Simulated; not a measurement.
```yaml
crystal:
  lattice:
    - [0.00846, 2.72954, 2.71655]
    - [2.72954, 0.00846, 2.71655]
    - [2.73800, 2.73800, 0.00000]
  atoms:
    - { symbol: Si, position: [0.24961, 0.24961, 0.25039] }
    - { symbol: Si, position: [0.00039, 0.00039, 0.99961] }
```

Level of theory: r2SCAN with spin-orbit coupling, rigid bands (plane waves, PAW). Condition of this run: uniaxial stress along [110] of -1 GPa (compression positive) (the target of the relaxation). Cell: cell and atoms relaxed with r2SCAN, then loaded as said.

Q: What conductivity effective mass do dilute holes have at 300 K?

A: 0.34 mₑ along each of x, y and z. It isn't isotropic, though: under this tension holes are heavier along [110] and lighter along [1-10].

Q: What conductivity effective mass do dilute electrons have at 300 K?

A: 0.23 (x), 0.23 (y), 0.54 (z) mₑ. Within the xy plane, electrons are lighter along [110] than along [1-10].

Q: And the band gap?

A: 0.71 eV at this level; semilocal functionals usually fall short of the measured gap.

Rigid bands, one relaxation time for all states, no polarons.
